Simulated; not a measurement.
Worked example: self-consistent single point of AlGaN₂ (P-4m2, 4 atoms in the cell) in the unnamed code.

Computed with HSE06, default PAW files made with PBE (plane waves; the unnamed code).

```yaml
crystal:
  lattice:
    - [3.21501, 0.00000, 0.00000]
    - [0.00000, 3.21501, 0.00000]
    - [0.00000, 0.00000, 4.52824]
  atoms:
    - { symbol: Al, position: [0.50000, 0.50000, 0.50000] }
    - { symbol: Ga, position: [0.00000, 0.00000, 0.00000] }
    - { symbol: N, position: [0.50000, 0.00000, 0.73826] }
    - { symbol: N, position: [0.00000, 0.50000, 0.26174] }
```

Reference input (self-consistent single point, DFT, HSE06, plane waves, default PAW files made with PBE): basis.ecutwfc = 30.9 Ry; kpoints.mp_grid.grid = 5 5 4; hamiltonian.xc = hse06; hamiltonian.pseudopotentials = {kind: paw} (the program's default PAW files); scf.occupations.method = fermi_dirac; scf.occupations.width = 0.0037 Ry. This run's input differs from it in these lines:

Unnamed-code input:
```diff
@@ -13,3 +13,3 @@
 kpoints:
-  mp_grid: { grid: [5, 5, 4] }
+  mp_grid: { grid: [6, 6, 4] }
 hamiltonian:
```

Output, abridged:

```
   [... inner SCF lines left out ...]
SCF 1 stopped early in 2 iterations: F = -5092.062647 eV  dr2 = 7.96e-5
Functional: x = pbe(κ = 0.804, μ = 0.2195149727645171) + 0.25 (exact − pbe) at short range (hse, ω = 0.20786987370883472 Å⁻¹), c = pbe(β = 0.06672455060314922); HSE06 as pw.x's `hse` composes it (authors' and Libxc's form: `xc: wpbeh`)
Exchange kernel: α = 0.2500, screened, ω = 0.2079 Å⁻¹, Wigner–Seitz truncation, v(0) = 1043.9342 eV·Å³, q-mesh 6×6×4, nearest image of the exchange supercell L = 18.11 Å, pair-density grid 18×18×25, without the augmentation charges, whose exchange [...]
SCF 2 stopped early in 6 iterations: F = -5092.904197 eV  dr2 = 3.20e-6
hybrid outer 1: dexx = +1.257e-2 eV, tail = 3.64e-5 eV
Exchange kernel: α = 0.2500, screened, ω = 0.2079 Å⁻¹, Wigner–Seitz truncation, v(0) = 1043.9342 eV·Å³, q-mesh 6×6×4, nearest image of the exchange supercell L = 18.11 Å, pair-density grid 18×18×25, without the augmentation charges, whose exchange [...]
SCF 3 converged in 5 iterations: F = -5092.903931 eV  dr2 = 1.37e-10
hybrid outer 2: dexx = +5.346e-7 eV, tail = 1.36e-8 eV, Δε = 2.77e-3 eV (about 6.46e-5 eV left of the loop's levels), ΔF = 2.48e-4 eV/Å (tail 8.19e-5)
hybrid SCF converged: 2 outer / 11 inner (+2 warm-up), last move |dexx| = 5.35e-7 eV, tail = 1.36e-8 eV
Stability not checked (fock_operator)
Free energy (F): -5092.903931 eV
Frozen-core exchange: fock
Internal energy: -5092.903931 eV  (E = F + TS)
E sigma→0 (E₀):  -5092.903931 eV
Fermi energy:    8.511935 eV
--- Forces (eV/Å), atoms counted from 1 ---
  atom   1  Al    -0.00000000     0.00000000     0.00000000
  atom   2  Ga    -0.00000000     0.00000000     0.00000000
  atom   3  N      0.00000000    -0.00000000     0.12212345
  atom   4  N      0.00000000     0.00000000    -0.12212345
--- Stress (GPa, compression-positive) ---
      -13.034331       0.000000       0.000000
        0.000000     -13.034331       0.000000
        0.000000       0.000000     -12.933614
  P = ⅓ Tr σ = -13.0008 GPa (-130.008 kbar)
  The stress holds the Pulay correction. Without it, at fixed plane waves, as pw.x and ABINIT print it: P = -13.3857 GPa
```

The run converged, with 13 iterations in all over 3 SCF loops. Against the reference run the free energy goes down by 1.1 meV/atom, the pressure stays at -13.00 GPa, the largest force moves little (0.120 to 0.122 eV/Å) and the gap on the mesh hardly changes (3.577 to 3.574 eV).

The starting cell comes from a database of computed structures (which also holds hypothetical and non-ambient phases and stackings), without a prior relaxation at this level. Its lattice was rescaled by a random factor within 2.5 % of one. With a pressure of about -13 GPa the cell is away from its equilibrium volume at this level. The unnamed code's pressure includes its estimate of the finite-basis (Pulay) stress.

Cost on one core of a shared machine: roughly 70 s.
